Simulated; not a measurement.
Step 10 of the relaxation of C interstitial in corundum, charge 0: positions (Å) and forces (eV/Å). Calculation: PBE, PAW (plane waves to 420 eV). 2×2×2 Γ-centred k-points, no spin polarisation. The relaxation began from the geometry relaxed at the charge before, with small random moves. Other starts of this defect can end lower.

```
121
Lattice="9.6175 0.0000 0.0000 -4.8088 8.3290 0.0000 0.0000 0.0000 13.1251" Properties=species:S:1:pos:R:3:forces:R:3 pbc="T T T"
Al    -0.1667    -0.2590     1.9701   -0.2106   -0.1629    0.3481
Al     0.0100    -0.0204     4.6425    0.0211   -0.1193   -0.4135
Al    -0.0006    -0.0013     8.5056   -0.0499   -0.0003    0.1281
Al    -0.0356     0.0354    11.2166    0.3782    0.2318    0.1883
Al    -0.1173     2.8875     0.1063    0.0656   -0.6783   -0.2206
Al     0.0013     2.7422     4.1174    0.0188   -0.1463   -0.2377
Al     0.0042     2.7686     6.7949    0.0040   -0.0565   -0.0961
Al    -0.0236     2.7738    10.5932   -0.0719   -0.0542    0.3396
Al     2.4829     1.2904     2.6151   -0.1632    0.0307   -0.1545
Al     2.4090     1.3708     6.3221   -0.0080    0.0231   -0.1520
Al     2.4091     1.3773     8.9908   -0.1160    0.1285    0.0632
Al     2.5627     1.5299    12.8840   -0.6188   -0.2675    0.2290
O     -0.7394     1.2201     3.2573   -0.1329    0.2060    0.2763
O     -1.6923     2.9233     9.7603    0.0909    0.0976    0.0385
O     -0.9153     1.5781    11.7881   -0.0335   -0.3852   -0.1639
O     -1.4621     2.7490     5.4489   -0.0493    0.0212    0.1289
O      1.4652    -0.0670     3.3042    0.0339   -0.0105    0.1664
O      0.7445     1.2638     9.8443    0.1122   -0.0456   -0.2863
O      0.7437     1.4847     5.4589    0.0261   -0.0622    0.1733
O     -0.7622     4.1099    11.9823   -0.0646    0.0611   -0.1128
O      1.6709     0.1019     7.6575   -0.0289   -0.0294   -0.0049
O      1.3356     1.7634     1.2792    2.2641    1.1175    1.0048
O      1.4579     2.7865    11.9917    0.1378    0.2022    0.0281
O      0.7323     4.0291     5.4598    0.0192    0.1008    0.1301
O      3.1333     0.1381     1.1518    0.6261   -0.1625   -0.0157
O      1.6713     2.6511     7.6436   -0.0421    0.0133    0.0614
O      3.3176     0.0053     9.8541   -0.0326   -0.1443    0.0710
O      1.6974     2.8646     3.3252    0.2932    0.1176    0.1636
O      3.8735     1.3737     7.6563    0.0474   -0.0440    0.0175
O      3.3259     2.7593     1.0551   -0.1153   -0.2346   -0.1222
Al    -2.3888     4.1568     1.9246    0.1194   -0.1526    0.1014
Al    -2.3931     4.1341     4.6116    0.0019   -0.0022   -0.1595
Al    -2.4056     4.1593     8.4697   -0.0028   -0.0455    0.0235
Al    -2.4369     4.1864    11.1457    0.2158   -0.0374    0.1550
Al    -2.4435     6.9737     0.2795    0.2397    0.2131    0.1960
Al    -2.3916     6.8893     4.1406   -0.1314    0.1529   -0.2098
Al    -2.4023     6.9306     6.8124   -0.0989    0.0271   -0.1874
Al    -2.3882     6.9173    10.6754   -0.1472    0.0866    0.2499
Al     0.0075     5.5272     2.4135    0.0494    0.1261    0.0151
Al     0.0038     5.5306     6.3069   -0.0005   -0.0461   -0.1317
Al     0.0000     5.5547     8.9742   -0.0421   -0.0898    0.0471
Al    -0.0296     5.5973    12.8647    0.0573   -0.0121    0.1108
O     -3.1251     5.4025     3.2810    0.0794   -0.1159    0.0577
O     -4.0723     7.0749     9.8841    0.0890   -0.0908   -0.1332
O     -3.1477     5.7091    12.0165    0.0619   -0.2061   -0.2356
O     -3.8746     6.9128     5.4688    0.0341   -0.0621    0.2586
O     -0.9187     4.1208     3.2520   -0.0230    0.1426    0.0325
O     -1.6674     5.4446     9.8262    0.0133    0.0485   -0.1367
O     -1.6624     5.6441     5.4579    0.0266   -0.0589    0.1032
O     -3.2017     8.3013    12.2915   -0.3189    0.4065   -1.6808
O     -0.7348     4.2741     7.6287   -0.0271    0.0466    0.0421
O     -1.4799     5.5539     1.0740   -0.0618   -0.0150    0.0668
O     -0.9524     6.9726    12.0263   -0.1980    0.1607   -0.2175
O     -1.6646     8.1971     5.4677    0.0441    0.0108    0.1223
O      0.7234     4.2826     1.0649   -0.1779    0.1245   -0.0925
O     -0.7345     6.8196     7.6460   -0.0196    0.0188    0.0394
O      0.9271     4.1677     9.8127   -0.0112    0.0212   -0.0846
O     -0.7367     7.0296     3.2727    0.0385   -0.0535    0.1766
O      1.4725     5.5431     7.6471    0.0166    0.0309    0.0330
O      0.7061     6.8225     1.0716    0.0093   -0.2043   -0.0297
Al     4.8336    -0.0097     1.9333   -0.2275   -0.2546   -0.0525
Al     4.8229    -0.0262     4.6315    0.0068    0.0063   -0.1580
Al     4.8134    -0.0136     8.4871    0.0477    0.1489   -0.0273
Al     4.8044    -0.0014    11.1489    0.0512    0.0653    0.2142
Al     4.9053     2.8023     0.2225    0.0031    0.0288    0.1756
Al     4.8381     2.7649     4.1502   -0.0139    0.0538   -0.1736
Al     4.8094     2.7600     6.8118   -0.0219   -0.0152   -0.1034
Al     4.8086     2.7930    10.6654   -0.0413   -0.1054    0.0424
Al     7.1934     1.3614     2.4091    0.2551   -0.0972    0.0061
Al     7.2196     1.3704     6.3099   -0.0083   -0.0108   -0.1744
Al     7.2063     1.3875     8.9755    0.0362   -0.0758    0.1232
Al     7.1872     1.3631    12.8384    0.3134   -0.0932    0.1145
O      4.1315     1.2499     3.3210   -0.0670    0.0734    0.1093
O      3.1375     2.8865     9.8283    0.0122    0.0766   -0.0900
O      4.1221     1.5130    11.9868   -0.0030    0.0481   -0.0111
O      3.3498     2.7532     5.4735   -0.0076    0.0193    0.1239
O      6.2791    -0.0372     3.2908   -0.0327    0.0946    0.0500
O      5.5408     1.2756     9.8217    0.0217    0.0138   -0.1188
O      5.5562     1.4817     5.4711    0.0082   -0.0080    0.1149
O      4.0844     4.0801    11.9816    0.0198   -0.0555   -0.0462
O      6.4785     0.1015     7.6403   -0.0588   -0.0291    0.0246
O      5.7268     1.3678     1.0828    0.0774    0.1605   -0.1649
O      6.2741     2.7957    12.0077    0.0008    0.0777   -0.1500
O      5.5572     4.0340     5.4694    0.0065   -0.0003    0.0724
O      7.8079     0.0214     1.1239   -0.5669   -0.0512   -0.1219
O      6.4731     2.6515     7.6336    0.0103    0.0509    0.0243
O      8.1331    -0.0240     9.7989    0.0033    0.0561   -0.1297
O      6.4903     2.8625     3.2724   -0.1194    0.0455    0.1716
O      8.6872     1.3803     7.6428    0.0701    0.0225   -0.0108
O      7.8795     2.6493     1.0412    0.0156    0.3734    0.1510
Al     2.4129     4.1166     1.8962    0.0135    0.0626    0.1643
Al     2.4077     4.1404     4.6224    0.0332   -0.0467   -0.2868
Al     2.4043     4.1556     8.4885    0.0198   -0.0202    0.0100
Al     2.4016     4.1831    11.1589   -0.1529   -0.1900    0.2141
Al     2.3691     6.8964     0.2198   -0.0300    0.1493    0.1999
Al     2.3787     6.8983     4.1448    0.3218    0.0102   -0.3463
Al     2.4121     6.9267     6.8111    0.0351   -0.0028   -0.0714
Al     2.3959     6.9546    10.6672    0.0269    0.0096    0.1632
Al     4.8383     5.4480     2.4154   -0.2453    0.1074    0.1783
Al     4.8095     5.5291     6.3207    0.0223    0.0993   -0.1946
Al     4.8049     5.5663     8.9984   -0.0003    0.0347    0.0960
Al     4.8029     5.5503    12.8613   -0.0877    0.1780    0.0859
O      1.6713     5.4115     3.2684   -0.0804   -0.0648    0.0336
O      0.7167     7.0545     9.8287    0.0544   -0.0420   -0.1048
O      1.6494     5.6705    12.0139    0.0145    0.0069   -0.1235
O      0.9353     6.9129     5.4671   -0.0392    0.0234    0.0942
O      3.8936     4.1327     3.2884   -0.0210   -0.1304    0.1283
O      3.1320     5.4459     9.8395    0.0185   -0.0109   -0.1522
O      3.1376     5.6406     5.4765   -0.0164   -0.0187    0.1159
O      1.6440     8.2048    12.0012   -0.0645   -0.0690   -0.1548
O      4.0764     4.2710     7.6551    0.0068   -0.0352   -0.0009
O      3.3286     5.5370     1.0820    0.0134   -0.1741   -0.0876
O      3.8650     6.9670    12.0411   -0.0959   -0.1356   -0.1191
O      3.1437     8.1922     5.4602   -0.0260   -0.0205    0.1671
O      5.5943     4.2622     1.0827   -0.1562    0.0810   -0.1242
O      4.0811     6.8197     7.6572    0.0253   -0.0369    0.0240
O      5.7400     4.1795     9.8270   -0.0806    0.0013   -0.0509
O      4.0692     6.9549     3.3066   -0.1819   -0.0852    0.1423
O      6.2796     5.5536     7.6573    0.0415   -0.0297    0.0166
O      5.5254     6.7208     1.0945    0.0381   -0.5167    0.3909
C      0.3507     1.1130     0.8143   -1.4339    0.0736   -0.5023
```

The cell's energy here lies 0.46 eV above the relaxed end, reached after 18 steps.
